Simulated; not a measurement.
# What pressure −2 GPa does to BN

The reference is BN in the wurtzite structure (space group P6_3mc, No. 186; a = 2.555 Å, c = 4.225 Å).

One thing is altered: hydrostatic tension (pressure −2 GPa).

All numbers come from plane-wave PAW DFT at the PBE level (unnamed code 420 eV), without spin-orbit coupling. k-mesh 15×15×8 (Γ-centred); smearing 0.05 eV (Fermi–Dirac).

The density shrinks by 0.02 g/cm³ to 3.43 g/cm³ and the lattice parameter a increases by 0.0047 Å (2.555 Å → 2.559 Å). The c/a ratio stays 1.654 and the shortest interatomic distance increases by 0.003 Å to 1.570 Å. The enthalpy H = E + PV relative to the base's energy comes out as -0.07 eV/atom and the band gap grows by 0.01 eV (5.23 eV → 5.24 eV). The gap character is still indirect, Γ → K and the smallest direct gap drops by 0.026 eV (8.23 eV → 8.21 eV). The width of the top valence band decreases by 0.03 eV (5.37 eV → 5.34 eV). The valence-band top at Γ (three highest levels, from the VBM) becomes 0.00, 0.00, -0.25 eV (base: 0.00, 0.00, -0.26 eV).

Load acts through the strain it causes; cell and atoms are relaxed under it. Stability against distortions was not tested.
